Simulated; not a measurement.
**Response to strain in TlBiS2**

Base system: TlBiS$_{2}$ (space group R-3m, No. 166; a = 4.1572 Å, c = 22.3342 Å (hexagonal axes)). Axes: x lies along a and z along c of the hexagonal cell.

Strains are applied to the cell and any free atomic positions relax; under biaxial strain the out-of-plane vector relaxes too.

Method: PBE (PAW; 420 eV plane waves; scalar-relativistic without spin-orbit coupling).

Notes on the quantities. pressure: mean of the normal stresses, compression positive.

| case | hole mass | electron mass | band gap | pressure |
|---|---|---|---|---|
| base | 0.25 mₑ along c, 0.23 mₑ across (at Γ) | 0.21 mₑ along c, 0.15 mₑ across (at Γ) | 0.50 eV | 0.00 GPa |
| biaxial strain +0.60 %, plane normal [001], relaxed out of plane | 0.26 mₑ out of plane, 0.22 mₑ in plane (at Γ) | 0.21 mₑ out of plane, 0.15 mₑ in plane (at Γ) | 0.47 eV | -0.29 GPa |
| biaxial strain +1.20 %, plane normal [001], relaxed out of plane | 0.27 mₑ out of plane, 0.22 mₑ in plane (at Γ) | 0.21 mₑ out of plane, 0.15 mₑ in plane (at Γ) | 0.45 eV | -0.57 GPa |
| biaxial strain +1.80 %, plane normal [001], relaxed out of plane | 0.28 mₑ out of plane, 0.22 mₑ in plane (at Γ) | 0.21 mₑ out of plane, 0.15 mₑ in plane (at Γ) | 0.42 eV | -0.84 GPa |
| biaxial strain +2.40 %, plane normal [001], relaxed out of plane | 0.30 mₑ out of plane, 0.21 mₑ in plane (at Γ) | 0.21 mₑ out of plane, 0.16 mₑ in plane (at Γ) | 0.40 eV | -1.10 GPa |
| biaxial strain +3.00 %, plane normal [001], relaxed out of plane | 0.32 mₑ out of plane, 0.21 mₑ in plane (at Γ) | 0.22 mₑ out of plane, 0.16 mₑ in plane (at Γ) | 0.37 eV | -1.35 GPa |

With Bi and Tl present, leaving out spin-orbit coupling can change the band edges. Effective masses come from finite differences of ±0.01 Å⁻¹. No phonon test of stability was made.
